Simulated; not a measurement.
A computed series for Tl3VSe4: pressure series

Start from Tl3VSe4 (space group I-43m, No. 217; a = 7.826 Å; a cell from a computed database, its experimental status unchecked).

Cell and atoms are relaxed at each pressure.

The values are results of r2SCAN, no spin-orbit coupling, earlier PAW set, not measurements.

| P (GPa) | V (Å³/atom) |
|---|---|
| -1.99 | 33.354 |
| -1.00 | 31.362 |
| 1.81 | 28.108 |
| 4.20 | 26.403 |
| 9.00 | 24.119 |
| 17.99 | 21.528 |
| 29.99 | 19.392 |

Problem. Fit a third-order Birch–Murnaghan equation of state.

Solution. Least squares on P(V) = (3B₀/2)[(V₀/V)^(7/3) − (V₀/V)^(5/3)]·[1 + (3/4)(B₀′ − 4)((V₀/V)^(2/3) − 1)] gives V₀ = 30.00 Å³/atom, B₀ = 25 GPa and B₀′ = 4.6.

Load acts through the strain it causes; cell and atoms are relaxed under it. Whether these cells are dynamically stable was not tested. No other phases were tried under pressure. Seeded moments were not kept for the base. The final runs are not spin-polarised.
